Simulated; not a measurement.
**Cl interstitial (hcp Ru host)**

Computed with PBE, PAW (plane waves to 420 eV). Cell and caveats: 48-site cell; 4×4×4 shifted k-points; start: void with 6Ru nearest; energies good to tenths of an eV; the relaxation kept the symmetry of the starting site; flagged in the runs: a host that isn't quite at rest in this cell.

Neighbours after relaxation, in Å: of the Cl atom: Ru 2.15, Ru 2.15, Ru 2.15, Ru 2.15, Ru 2.16, Ru 2.16.

Formation energies E_f are those of the neutral cell. Chemical conditions: host crystal and elements as references (Δμ(Cl) = 0.00 eV; Cl taken from its element, since no compound that bounds it was computed at this level; only phases computed here count, gases as isolated molecules at 0 K). Reference phases: Cl: Cl2 molecule in a box.

The name describes the start; the neighbours show where the added atom ended.

```tsv
charge	moment (μB)	largest move off a lattice site (Å)	E_f, host crystal and elements as references (eV)
0	not spin-polarised	0.26	6.73
```

No other site or start that was run ended lower by more than 0.1 eV.

Flagged in the runs: a host that isn't quite at rest in this cell.
